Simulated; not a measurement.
The reference is InHO₂ (space group Pmn2_1, No. 31; a = 3.292 Å, b = 4.563 Å, c = 5.294 Å). Axes: x, y, z lie along a, b, c of the conventional cell.

One thing is altered: biaxial strain −4.98 %, plane normal [001], relaxed out of plane (Cartesian); in-plane vectors clamped, the third vector and the atoms free.

Levels (PAW): PBEsol (420 eV, scalar-relativistic without spin-orbit coupling); r2SCAN (500 eV, without spin-orbit coupling); HSE06 (420 eV, scalar-relativistic without spin-orbit coupling).

At the geometry relaxed with PBEsol, these levels gave the following band gaps, in shuffled order: (a) 2.06 eV, (b) 3.75 eV, (c) 2.73 eV.

Problem. Match each gap to its level.

Solution. (a) PBEsol; (b) HSE06; (c) r2SCAN.

Single points use the geometry relaxed with PBEsol. Stability against distortions was not tested.
